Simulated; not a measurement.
A periodic cell of C (diamond structure) whose third vector is tilted, so that it holds one planar fault; atoms relaxed along the normal.

```
CELL_PARAMETERS angstrom
      2.52547     0.00000     0.00000
      0.00000     2.52547     0.00000
      0.21046     0.21046    14.28619
ATOMIC_POSITIONS crystal
  C  0.91945 0.91945 0.96663
  C  0.99722 0.49722 0.03337
  C  0.49209 0.49209 0.09492
  C  0.48688 0.98688 0.15743
  C  0.98169 0.98169 0.21966
  C  0.97650 0.47650 0.28198
  C  0.47131 0.47131 0.34427
  C  0.46612 0.96612 0.40656
  C  0.96093 0.96093 0.46885
  C  0.95574 0.45574 0.53115
  C  0.45055 0.45055 0.59344
  C  0.44536 0.94536 0.65573
  C  0.94017 0.94017 0.71802
  C  0.93497 0.43497 0.78034
  C  0.42979 0.42979 0.84257
  C  0.42458 0.92458 0.90508
```

k-points: Γ-centred 10×10×2 mesh; occupations: Fermi-Dirac, 0.050 eV; spin polarisation not allowed. Spin-orbit coupling is left out.

By how much is the crystal slipped, and what fault energy does PBE give against the unslipped cell?

On the {100} plane the upper crystal moved by 1/12 of <100>, a shift of (0.21, 0.21) Å; the fault energy is 2020 mJ/m² at the held height of the stack.
